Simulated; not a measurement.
Troubleshooting the program: a failed run on Sb2S3 (Pnma, 20 atoms in the cell). The aim is a self-consistent single point with DFT, PBE, plane waves, PAW files.

Cell that was meant: a = 11.8839 Å, b = 3.8720 Å, c = 11.4478 Å, α = 90.00°, β = 90.00°, γ = 90.00°.

Part of the input:

Input:
```yaml
    - { symbol: S, position_ang: [8.315760, 2.904021, 9.289355] }
    - { symbol: S, position_ang: [2.373809, 2.904021, 7.882415] }
    - { symbol: S, position_ang: [9.510092, 0.968007, 3.565432] }
basis:
  ecutwfc: 30
kpoints:
  mp_grid: { grid: [1, 3, 1] }
hamiltonian:
```

Output, abridged:

```
SCF iter   1: F=—  HF=-59341.804903 eV  |F-HF|=—  |Δ(HF+E_count)|=         —  Δρ=8.87e-1  dr2=5.24e3  ethr=3.10e-3  ⟨swp⟩=1.0  Hψ=407  notcnv=0
all-band conjugate gradients solve this SCF's bands
   [... lines left out ...]
SCF iter  98: F=—  HF=-55753.785540 eV  |F-HF|=—  |Δ(HF+E_count)|=   1.15e-3  Δρ=3.85e-3  dr2=2.08e-1  ethr=3.23e-6  ⟨swp⟩=10.5  Hψ=957  notcnv=0
SCF iter  99: F=—  HF=-55753.785634 eV  |F-HF|=—  |Δ(HF+E_count)|=   9.44e-5  Δρ=3.85e-3  dr2=2.08e-1  ethr=3.23e-6  ⟨swp⟩=1.0  Hψ=444  notcnv=0
SCF iter 100: F=—  HF=-55746.196027 eV  |F-HF|=—  |Δ(HF+E_count)|=    7.59e0  Δρ=3.83e-3  dr2=2.09e-1  ethr=3.23e-6  ⟨swp⟩=5.5  Hψ=1249  notcnv=0
Error: did not converge after 100 iterations: dr2 = 2.09e-1 (threshold 1.00e-7), under the density mixer `msr1`, which `scf.mixing.algorithm: auto` chose by the deck's other keys (type `scf.mixing.algorithm: msr1` to keep it); at k-index 1, counted from 0 in this SCF's own list of k-points, the highest band that the last eigensolve's fill by count filled, 16.307087 eV, and the lowest that it left empty, 16.307801 eV, lay 7.135e-4 eV apart, the closest at any k-point: where those lie closer than the levels still move from one iteration to the next, and no symmetry of the run holds them equal, such a fill need not settle, and opposed starting moments at zero total moment, or else a [...]
```

**Question.** Find the mistake and give the fix.

**Answer.** The fault is this: a cutoff meant in Ry typed as a bare number, read as eV. A bare number is read in the key's own unit, and eV, Ry (13.6 eV) and Ha (27.2 eV) lie far apart, so the setting ends up far from the one that was meant. To fix it, convert the value to the unit that the key expects. The run ended unconverged after 100 iterations.

The sound input it was made from differs as follows (other fixes are possible):
```diff
-basis:
-  ecutwfc: 30
```

With that input, the run converged in 10 iterations: free energy E − TS (on the zero of these files) -62706.5016 eV; top of the valence band (on the code's own zero) 6.25 eV; gap on the k-point mesh 1.56 eV; pressure 0.04 GPa; largest force (vector length) 0.122 eV/Å (DFT, PBE, plane waves, PAW files).

On the sound input: the starting cell comes from a database of computed structures (which also holds hypothetical and non-ambient phases and stackings), without a prior relaxation at this level. Its lattice was rescaled by a random factor within 2.5 % of one. Spin-orbit coupling is off. The program's pressure includes its estimate of the finite-basis (Pulay) stress.
